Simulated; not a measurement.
Candidates (primitive cells; geometry: cell and atoms relaxed with r2SCAN):
A. GeTe (R3m), a = 4.413 Å, b = 4.413 Å, c = 4.413 Å, α = 56.65°, β = 56.65°, γ = 56.65°
B. Mg2Si (Fm-3m), a = 4.482 Å, b = 4.482 Å, c = 4.482 Å, α = 60.00°, β = 60.00°, γ = 60.00°
C. ZnTe (F-43m), a = b = c = 4.323 Å, α = β = γ = 60.00°
D. KNbO₃ (Pm-3m), a = b = c = 3.996 Å, α = β = γ = 90.00°

**Question.** Put the candidates in order of electron conductivity mass, highest first, for r2SCAN with spin-orbit coupling, rigid bands.

**Answer.** D (0.50 mₑ), B (0.29 mₑ), A (0.198 mₑ), C (0.118 mₑ)

Masses are for dilute carriers at 300 K, harmonic means over directions unless an axis is named.

KNbO3 (Pm-3m): a high-temperature phase held by its symmetry.
